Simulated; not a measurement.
A periodic model of amorphous Al32O50H4 on rock-salt TaN (001): The frame is taken from a snapshot of dynamics held at 1350 K (mean kinetic temperature of the stretch 1347 K), run with the CHGNet potential and a short-range wall. O and N atoms were pushed apart under 1.9 Å during the dynamics, to hinder bonds among them. The film was packed at a set density and make-up, and crystal atoms are held in the hot stages. The stretch lasted under a few ps.

```xyz
150
Lattice="8.8344 0.0000 0.0000 0.0000 8.8344 0.0000 0.0000 0.0000 21.0459" Properties=species:S:1:pos:R:3 pbc="T T T"
N      2.0345     8.5911     0.3028
N      8.6658     1.9811     0.4243
N      2.1460     4.1982     0.4717
N      0.0103     6.4119     0.1236
N      6.7080     8.3800     0.1618
N      4.3027     2.3915     0.3096
N      6.5069     4.1859     0.4569
N      4.3496     6.4424    20.5349
N      2.2086     2.2086     2.5086
N      0.0000     0.0000     2.5086
N      2.2086     6.6258     2.5086
N      0.0000     4.4172     2.5086
N      6.6258     2.2086     2.5086
N      4.4172     0.0000     2.5086
N      6.6258     6.6258     2.5086
N      4.4172     4.4172     2.5086
N      2.2086     0.0000     4.7172
N      0.0000     2.2086     4.7172
N      2.2086     4.4172     4.7172
N      0.0000     6.6258     4.7172
N      6.6258     0.0000     4.7172
N      4.4172     2.2086     4.7172
N      6.6258     4.4172     4.7172
N      4.4172     6.6258     4.7172
N      1.8458     1.6852     6.5809
N      0.0207     8.7168     6.8564
N      2.0332     6.5590     6.9687
N      8.7841     4.4839     6.8750
N      6.7024     2.0490     6.7912
N      4.1029     8.1072     8.0353
N      6.1533     6.5330     6.6183
N      4.6040     4.3002     6.7599
Ta     0.0149     0.0343     0.3013
Ta     2.2954     1.9503     0.3585
Ta     0.0207     4.3351     0.4247
Ta     1.9881     6.4723     0.2181
Ta     4.4694     8.5089     0.5513
Ta     6.5349     1.6201     0.3996
Ta     4.1059     4.2927     0.0933
Ta     6.2058     6.5394     0.1500
Ta     0.0000     2.2086     2.5086
Ta     2.2086     0.0000     2.5086
Ta     0.0000     6.6258     2.5086
Ta     2.2086     4.4172     2.5086
Ta     4.4172     2.2086     2.5086
Ta     6.6258     0.0000     2.5086
Ta     4.4172     6.6258     2.5086
Ta     6.6258     4.4172     2.5086
Ta     0.0000     0.0000     4.7172
Ta     2.2086     2.2086     4.7172
Ta     0.0000     4.4172     4.7172
Ta     2.2086     6.6258     4.7172
Ta     4.4172     0.0000     4.7172
Ta     6.6258     2.2086     4.7172
Ta     4.4172     4.4172     4.7172
Ta     6.6258     6.6258     4.7172
Ta     8.6796     2.4357     7.1946
Ta     2.3588     8.7357     7.1665
Ta     8.7415     6.8328     7.0232
Ta     2.0672     4.2720     6.7579
Ta     4.5426     1.9220     6.7769
Ta     6.7296     8.7375     6.8514
Ta     4.1692     6.3211     6.6804
Ta     6.7425     4.2792     6.6702
Al     6.0368     3.5772    14.4817
Al     8.1168     4.4740    16.2792
Al     4.6055     4.4963    17.1314
Al     0.3338     6.9460    14.2337
Al     4.9551     4.8243    11.8005
Al     3.2583     0.7387    19.0189
Al     3.4279     8.6209    13.4455
Al     2.2797     7.6770    16.6220
Al     0.1522     0.5989    16.0984
Al     1.8816     6.5514     9.0211
Al     2.9557     3.2843    13.0083
Al     3.5583     3.5637     9.9760
Al     3.5506     1.6000    15.7871
Al     3.3670     6.6103    18.8309
Al     6.4978     7.3374    12.6486
Al     8.3187     5.6901    18.9987
Al     5.3185     1.4654    11.9888
Al     0.5178     1.3358    13.0651
Al     7.3758     7.1796     9.8061
Al     2.1881     6.0213    12.2436
Al     6.3084     7.0234    17.5093
Al     4.3025     7.4014     9.7976
Al     6.1582     1.4990    17.4090
Al     6.5256     0.1862    14.5793
Al     3.9012     6.3038    14.9078
Al     7.1071     3.1899    10.0697
Al     8.1049     0.5801    10.3454
Al     6.5519     3.5657    19.1075
Al     2.8594     0.9090     9.8147
Al     0.5693     2.5482    18.1515
Al     8.7824     4.2914    12.9914
Al     1.8519     4.3634    15.7266
O      0.0258     6.2533     9.1347
O      2.8053     6.0283    16.6124
O      1.6005     6.0291    19.4978
O      8.3407     1.2196    17.6878
O      1.7125     8.7652     9.0489
O      1.2602     8.4595    13.2683
O      0.6147     3.3332    16.5269
O      1.7858     1.9615    19.2088
O      5.5311     1.8081    15.0974
O      5.9197     5.6442    12.8801
O      3.2799     3.5333    16.3637
O      2.6355     4.7223     8.8270
O      5.4077     8.7626    13.1402
O      1.1171     2.9036    13.5149
O      3.5902     6.8198    13.2259
O      4.7826     6.3049    17.8849
O      2.8167     4.7197    14.2227
O      6.9091     1.7300    10.9911
O      1.9710     0.7623    16.3402
O      4.1541     0.2306    10.7952
O      2.7963     2.3822    11.0485
O      7.6587     4.1775    14.3367
O      0.5475     5.3095    15.1850
O      8.3630     2.1807     9.0821
O      2.5336     8.1151    18.3514
O      8.4751     4.1228    11.1403
O      6.4004     8.6320    16.6138
O      4.9594     3.0655    12.9674
O      5.4444     5.0441    15.5797
O      8.0721     1.1194    14.6942
O      6.5048     1.7882    19.2637
O      5.7043     6.4192    10.5209
O      7.4184     8.0780    11.2013
O      0.5350     7.6677    16.0117
O      3.7054     7.9898    15.3067
O      7.7617     5.8526    17.3437
O      4.3986     1.3365    17.5733
O      2.7862     6.6996    10.4786
O      0.5592     1.4850    11.3448
O      3.5896     2.2911     8.6099
O      0.6691     5.8407    12.7206
O      7.4614     7.3919    14.0869
O      6.5944     3.6729    17.0310
O      3.2243     4.6726    11.6375
O      4.5462     3.7811    19.1614
O      8.7769     3.9046    19.3520
O      5.3326     3.5825    10.4957
O      3.1183     1.4218    13.8829
O      6.9841     8.6117     8.7442
O      7.0499     6.7466    19.4212
H      6.6927     4.2739     8.5751
H      8.8200     5.0618    10.6842
H      1.4120     2.2217    10.9348
H      4.3667     0.4085    20.0113
```

Computed with PBE, scalar-relativistic without spin-orbit coupling (plane waves to 420 eV, PAW). Sampling: a 2×2×1 Γ-centred mesh; Fermi-Dirac width 0.1 eV; no spin polarisation.

Problem. What static pressure (without the ions' kinetic part) does the frame have on this sampling and cutoff?

Solution. 2.97 GPa

Problem. What forces act on the atoms?

Solution. 
```
atom     Fx     Fy     Fz
----  -----  -----  -----
N1     1.82   0.27  -1.02
N2     0.18   1.95  -1.32
N3    -0.85   0.14  -2.38
N4    -2.57   0.42   1.48
N5    -0.10   3.25   0.96
N6     1.30  -3.55   0.72
N7     0.56   0.43  -2.27
N8    -2.55   0.98  -1.86
N9    -0.05   0.36  -0.23
N10    0.06  -0.19  -1.15
N11   -0.09  -0.06   0.44
N12   -0.09  -0.07   0.89
N13    0.15   0.18  -0.37
N14   -0.37   0.05   2.04
N15    0.28  -0.52  -1.33
N16   -0.25  -0.40  -1.21
N17   -0.07  -0.56   0.03
N18   -0.09   0.00   0.49
N19    0.01  -0.16  -1.20
N20    0.27   0.01   0.59
N21   -0.02   0.11  -1.24
N22    0.09  -0.06  -0.05
N23   -0.61   0.42  -3.16
N24    0.21   0.14  -2.32
N25    0.23   3.57   2.62
N26    0.69   2.96  -0.33
N27   -0.93  -0.30   1.28
N28    1.06   0.26   1.25
N29   -0.66   0.50   1.82
N30    0.59  -0.89   1.54
N31    2.97   0.76   3.49
N32   -1.29  -0.89   0.89
Ta33  -1.33  -3.14   2.71
Ta34  -2.32   0.58   0.65
Ta35   0.04  -1.71   1.03
Ta36   2.52   0.07   3.35
Ta37  -0.95   0.65  -1.75
Ta38  -1.27   3.30  -1.14
Ta39   1.79   2.58   0.56
Ta40   1.98  -2.89   2.63
Ta41  -0.14  -0.32   0.21
Ta42   0.00  -0.45  -1.15
Ta43  -0.19  -0.45  -1.33
Ta44   0.29   0.06   1.46
Ta45  -0.16   0.11  -0.22
Ta46   0.20  -1.44  -1.31
Ta47  -0.80  -1.79   0.59
Ta48  -0.37   0.02  -0.06
Ta49  -0.03  -0.22   0.01
Ta50  -0.18   0.05  -0.71
Ta51  -0.07  -0.85  -0.48
Ta52  -0.14   0.06   0.69
Ta53  -0.49  -0.21   0.96
Ta54  -0.01  -0.20  -0.78
Ta55  -0.40  -0.92  -1.63
Ta56   1.37  -0.04  -0.54
Ta57   1.59  -2.27  -1.69
Ta58  -0.25  -1.43  -3.83
Ta59  -1.32  -4.75  -3.14
Ta60   0.67   0.28   1.82
Ta61  -1.17   1.23   1.30
Ta62  -2.22  -0.65  -1.50
Ta63  -0.05   2.21   3.09
Ta64  -0.98   0.45   2.85
Al65  -2.03   0.06   0.66
Al66  -1.07   0.82  -2.36
Al67   0.23  -0.09   0.57
Al68   0.56   0.98   2.39
Al69   2.14  -0.09  -1.20
Al70  -1.20   2.31  -3.18
Al71  -1.61  -1.79   1.42
Al72  -1.37   3.41  -1.28
Al73   1.48  -0.50   1.94
Al74  -0.51  -1.93  -1.12
Al75  -0.01  -1.45   1.14
Al76  -0.49   0.92  -3.08
Al77   0.06   0.19   1.54
Al78  -0.98  -0.77   1.18
Al79  -0.77  -2.72  -1.99
Al80   3.17   0.25   1.08
Al81   0.20   0.33  -1.87
Al82   0.59  -2.67   2.58
Al83  -2.21  -3.77  -3.24
Al84   6.88   2.11  -1.69
Al85   2.04   0.45   0.73
Al86   1.51   0.83   0.74
Al87   1.31  -0.91   0.38
Al88   0.35   1.22   3.93
Al89   0.41  -3.69   0.65
Al90   0.45   1.46  -1.66
Al91   0.79   4.33  -1.83
Al92  -1.38  -0.16   0.77
Al93   2.29   2.91   0.37
Al94  -0.15  -0.30   0.44
Al95  -0.30  -1.71   1.19
Al96   2.26   0.70   0.27
O97   -0.33   1.47   1.01
O98   -0.42  -2.06  -0.83
O99    1.17  -0.42  -4.67
O100  -0.44   0.14  -1.55
O101  -1.54  -0.76   1.22
O102   0.33  -0.66   0.35
O103   0.05  -0.15   1.71
O104   2.81  -1.25   1.24
O105   0.31   0.31   1.07
O106   1.20   0.99   0.93
O107   1.04  -2.46   0.40
O108  -0.53   0.40   0.68
O109   0.64   0.63  -0.64
O110   0.01   2.16  -1.42
O111  -1.62   0.82  -2.36
O112   1.49  -0.94  -1.07
O113   0.88  -0.40  -1.37
O114  -2.68  -0.93   2.53
O115   0.46   1.43  -0.60
O116   1.23  -0.27   1.24
O117  -1.38  -0.69   0.31
O118  -1.71  -1.94  -0.32
O119  -0.71   2.34  -0.65
O120   0.02  -0.08   0.39
O121   1.10  -0.65  -0.03
O122  -0.25   2.38  -0.91
O123   0.25  -1.34  -0.60
O124  -0.04   0.62  -0.62
O125  -2.44   1.29  -1.62
O126   0.64   0.28  -2.26
O127  -0.22   0.96  -0.02
O128  -0.46   0.83  -1.53
O129   1.18  -0.23   3.70
O130   0.25   0.13  -1.05
O131   0.07   1.43   0.14
O132   0.01   0.54  -0.85
O133  -1.26  -0.23  -0.38
O134  -0.68   1.08   1.78
O135   0.66  -0.24  -1.66
O136   0.22  -1.42   1.86
O137  -3.15   0.94   0.54
O138  -0.95   1.45  -0.10
O139  -0.63  -2.85   2.56
O140  -0.71  -1.42   0.63
O141   1.24   1.83  -1.36
O142  -1.60   0.36  -1.76
O143  -0.69   0.91   0.09
O144   0.58   2.17  -0.05
O145   1.05  -0.80   4.82
O146  -1.91   1.03  -2.66
H147   0.40  -0.26   1.20
H148  -1.26  -2.88   0.81
H149  -0.88  -1.38   1.46
H150   1.05   0.00  -0.94
```
(forces in eV/Å)
